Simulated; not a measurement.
Consider this model of amorphous alumina (Al₄₂O₆₃).

```
Al2O3
1.0
   10.13075     0.04399     0.08357
    0.04399    10.47044     0.06910
    0.08357     0.06910    10.57195
Al O
42 63
Cartesian
  7.80226   2.66169   6.74051
  7.73633   8.45805   7.92359
  0.75068   5.23108   7.69046
  8.66831   5.11051   5.33849
  0.78490   2.12324   7.01863
  4.32327   9.99935   3.06359
  2.52877   7.88495   3.07255
  6.67270   4.08575   0.97388
  6.83048   1.92653   9.93298
  3.61116   4.85149   1.89373
  2.17984   8.51829   5.89791
  5.56593   3.89375   7.78613
  6.95035   9.71231   4.35239
  3.60969   6.02534   7.16873
  6.57188  10.11219   1.00453
  5.34481   6.85341   2.34469
  4.97047   9.24692   6.43168
  2.96843   0.49943   8.35961
  4.62674   5.46871   9.77041
  5.82134   4.26115   4.08558
  3.26164   3.46993   6.12232
  4.15259   1.72001   0.54254
  9.36013   4.46373  10.54020
  0.18872   9.76848   7.99331
  8.69330   7.39515   3.08303
  7.83178   5.74293   8.31913
 10.04652   4.20264   2.92842
  0.22901   8.94613   0.49408
  8.07096   2.41576   3.65292
  2.83688   2.64285   3.46891
  2.11907   3.37869   9.60649
  1.33754   5.56853   4.75471
  9.34746  10.05670   5.29743
  6.30684   6.64683   5.76706
  1.51652   6.06436   0.69665
  2.41143   0.50718   4.94696
  5.08793   8.77717   9.53146
  9.38596   1.76377   0.68026
  2.46212   7.87599   8.90828
  5.19357   1.71472   5.36991
  7.65958   7.23111   0.52645
  1.67808   0.19469   1.98168
  7.04304   7.16690   2.39169
  8.52672   8.69631   4.31481
  0.40680   0.33712   0.78960
  4.72059   5.47786   3.29900
  7.04811   5.52377   4.62684
  3.44351   0.35062   1.57695
  5.90773   8.24767   5.12069
  9.64506   9.41824   9.59263
  5.96636   0.11904   5.59732
  1.39337   8.92369   2.16914
  5.11160   5.51393   0.92841
  7.91835   4.41894   6.93212
  3.73378   7.79882   6.64768
  3.15611   1.89391   9.61847
  1.45610   7.66165  10.40397
  3.10505   9.33972   4.33536
  5.23166   5.44747   6.53631
  0.96129   9.99361   5.47385
  5.49759   2.93891   0.17848
  4.24176   8.21516   2.48485
  2.64029   5.08759   5.95006
  9.29317   1.80600   6.69895
  0.49157   2.99538  10.30057
  8.11140   3.13737  10.54647
  6.72087   3.44271   2.70734
  1.64642   1.26372   3.37898
  6.29491   5.05758   9.00387
  2.50411   6.29266   2.13369
  1.60944   4.13970   3.58874
  9.30777   2.62540   2.26872
  7.88052   7.32954   9.29659
  1.78175   7.27051   4.61666
  4.22521   3.38327   4.55863
  2.06103   2.18101   5.74068
  3.52235  10.46048   6.71034
  6.13194  10.13499   2.76219
  1.43081   8.58377   7.56423
  9.52641   5.26928   8.93276
  1.22204   0.76051   8.05765
  6.72620   2.70567   5.17105
  9.09417   7.99926   1.40162
  2.08101   6.24700   8.18751
  4.59268   2.57447   6.88182
  6.76188   2.39018   8.18111
  4.23113   7.15798   9.34220
  8.24781   0.67435   4.22839
  0.09588   5.47398   6.08055
  3.93422   4.47997   8.41421
  7.84007   0.71236   0.43402
  8.85892   9.54104   7.00557
  7.64704   6.95720   6.89694
  7.83143   5.41874   0.62682
  9.10353   3.62990   4.45930
  1.42970   3.55687   7.89260
  5.50382   0.57524  10.36364
  3.49571   3.04142   1.85658
  4.04807   1.08853   4.08745
  6.00082   9.04896   7.99216
  2.77422   4.86274  10.61474
  6.21474   8.49690   0.31465
  9.61832   5.97336   3.73797
  3.42868   9.48136   9.29421
  0.18101   5.04506   1.21499
```

Methods: PBE, scalar-relativistic without spin-orbit coupling; r2SCAN, scalar-relativistic without spin-orbit coupling. Neutral PBE cell, which sets geometry, pressure and energy: sampling: a 2×2×2 Γ-centred mesh; Fermi-Dirac width 0.02 eV; no spin polarisation.

The cell was made by melting and quenching with the CHGNet potential and then relaxed with DFT. O atoms were pushed apart under 1.9 Å during the dynamics, to hinder bonds among them. The hot cell started wider than the set density and was brought back towards it in steps. It is the lowest in DFT energy of 2 quenches. It is a model cell: composition and starting density were chosen by hand, and all elements were melted together. No dispersion term was used. The quench was far faster than any real one, so the model tends to hold more defects than a real film. Values belong to this one cell and scatter from quench to quench. Volume and shape were free in the relaxation.

**Question.** Give the pressure, the energy against reference phases and the spacing of the highest filled and lowest empty levels.

**Answer.** 
```json
{
 "Pressure on a 2×2×2 Γ-centred mesh": "0.04 GPa",
 "Largest force and stress component on that mesh (the relaxation ran on the zone centre alone)": "0.03 eV/Å and 0.05 GPa",
 "Energy relative to corundum (lowest mix at this level among the phases computed, not always the ambient ones)": "14.7 kJ/mol of atoms",
 "Level gap on a 2×2×2 Γ-centred mesh (PBE)": "3.28 eV",
 "Level gap at the zone centre (PBE)": "3.28 eV",
 "Level gap at the zone centre (r2SCAN)": "3.91 eV",
 "Distance between the nearest levels spread over more than a fifth of the atoms or a third of the atoms of their main element (six at least) (PBE, zone centre)": "4.04 eV"
}
```

**Question.** At PBE and the zone centre, how localised are the states just below and above the Fermi level (participation number: the atoms over which a state spreads)?

**Answer.** The highest filled state is spread over 2.1 atoms' worth, largest on O50, with weights by element (charge in smoothed Voronoi cells) O 0.95, Al 0.05. The lowest empty state is spread over 93.2 atoms' worth, largest on Al18, with weights by element (charge in smoothed Voronoi cells) O 0.59, Al 0.41.

At PBE the levels at the filled edge of the gap are localised (band-tail or defect states), and the nearest spread-out levels lie 4.0 eV apart at the zone centre.

Cut-offs for bonds: Al-Al 2.66 Å, Al-O 2.26 Å, O-O 1.58 Å. Two cations that share two anions don't count as bonded, nor two that share one unless they lie closer than Al-Al 2.59 Å.
